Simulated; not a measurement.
Take Re in the hcp (Mg type) structure (space group P6_3/mmc, No. 194; relaxed with 0.1 eV smearing) as the base.

```xyz
2
Lattice="2.7519 0.0000 0.0000 -1.3759 2.3832 0.0000 0.0000 0.0000 4.4401" Properties=species:S:1:pos:R:3 pbc="T T T"
Re     1.3759     0.7944     3.3300
Re     0.0000     1.5888     1.1100
```

Cartesian axes are those of the cell as printed.

Level of theory: PBEsol (PAW; 420 eV plane waves; spin-orbit coupling left out).

Strains are applied to the cell and any free atomic positions relax.

One change was made to it. Results:

```json
[
 {"quantity": "energy relative to the base (free energy F)", "base": "0 meV/atom", "after": "+21 meV/atom"},
 {"quantity": "shortest interatomic distance", "base": "2.730 Å", "after": "2.685 Å"},
 {"quantity": "band gap", "base": "zero", "after": "zero"}
]
```

Question: Name the change that was made.
(A) uniaxial strain ε_zz = −2.50 %
(B) uniaxial strain ε_zz = −1.00 %
(C) uniaxial strain ε_zz = +1.00 %

Answer: A, uniaxial strain ε_zz = −2.50 %. For comparison, the energy relative to the base in the other runs: uniaxial strain ε_zz = +1.00 % gives +3.1 meV/atom; uniaxial strain ε_zz = −1.00 % gives +3.3 meV/atom.

Whether these cells are dynamically stable was not tested. All final runs are without spin polarisation.
